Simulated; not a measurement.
## Response to strain in Lu

Start from Lu in the hcp (Mg type) structure (space group P6_3/mmc, No. 194; relaxed with 0.1 eV smearing).

```
CELL_PARAMETERS angstrom
      3.44317     0.00000     0.00000
     -1.72159     2.98188     0.00000
      0.00000     0.00000     5.36685
ATOMIC_POSITIONS crystal
  Lu 0.66667 0.33333 0.75000
  Lu 0.33333 0.66667 0.25000
```

Cartesian axes are those of the cell as printed.

Strains are applied to the cell and any free atomic positions relax.

Calculations: PBEsol (PAW; 420 eV plane waves; without spin-orbit coupling).

Notes on the quantities. energy relative to the base: free energy F; pressure: mean of the normal stresses, compression positive.

| change | energy relative to the base | pressure | volume per atom |
|---|---|---|---|
| base | 0 meV/atom | 0.0 GPa | 27.55 Å³ |
| uniaxial strain ε_zz = −3.00 % | +8.1 meV/atom | 1.6 GPa | 26.72 Å³ |
| uniaxial strain ε_zz = −2.50 % | +5.6 meV/atom | 1.3 GPa | 26.86 Å³ |
| uniaxial strain ε_zz = −2.00 % | +3.6 meV/atom | 1.0 GPa | 27.00 Å³ |
| uniaxial strain ε_zz = −1.00 % | +0.9 meV/atom | 0.5 GPa | 27.28 Å³ |
| uniaxial strain ε_zz = +0.50 % | +0.2 meV/atom | -0.2 GPa | 27.69 Å³ |
| uniaxial strain ε_zz = +1.00 % | +0.8 meV/atom | -0.5 GPa | 27.83 Å³ |
| uniaxial strain ε_zz = +2.00 % | +3.3 meV/atom | -0.9 GPa | 28.10 Å³ |
| uniaxial strain ε_zz = +2.50 % | ? | ? | 28.24 Å³ |
| uniaxial strain ε_zz = +3.00 % | +7.2 meV/atom | -1.3 GPa | 28.38 Å³ |

Q: Fill in the withheld entries from the trend.

A: 
- uniaxial strain ε_zz = +2.50 %, energy relative to the base: +5.0 meV/atom
- uniaxial strain ε_zz = +2.50 %, pressure: -1.1 GPa

No phonon test of stability was made.
